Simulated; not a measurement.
# Worked sum: formation energy of AlN (rock salt, Fm-3m) from the elements

This concerns the formation energy of AlN (rock salt, Fm-3m) from the elements. Reaction: Al (fcc) + 1/2 N2 (gas) → AlN (rock salt). A negative value means that the right-hand side lies lower. The value is per atom of the solid.

AlN (rock salt, Fm-3m), 2 atoms in the cell; this is a cell from a database of computed structures that this text hasn't matched to a measured one. Conventional cell: a = b = c = 4.071 Å, α = β = γ = 90.00°.

Setting: static, neutral cells (PAW) whose structures rest at the PBE level. The program runs with its default PAW set. Other levels take these structures, unless marked own geometry. A dispersion term (D3(BJ), or D4 for r2SCAN) was computed beside these levels and is taken off wherever the name lacks it.

Total energies of the cells in eV, at zero smearing width. They compare only within one column; the weights balance every element.

```csv
cell,atoms,weight,PBE,r2SCAN (own geometry)
AlN (rock salt),2,+2,-923.91677,-928.14868
Al (fcc),1,−2,-537.50370,-540.41165
N2 (gas),2,−1,-768.02626,-769.62400
```

PBE: 2 × (-923.91677) − 2 × (-537.50370) − (-768.02626) = -4.800 eV; dividing by 4 atoms gives -1.20 eV/atom.

r2SCAN (own geometry): 2 × (-928.14868) − 2 × (-540.41165) − (-769.62400) = -5.850 eV; dividing by 4 atoms gives -1.46 eV/atom.

What follows from the PBE value: A formula unit of AlN has 2 atoms, so it forms with -1.2000 × 2 = -2.400 eV, or -231.6 kJ/mol at 96.485 kJ/mol per eV.
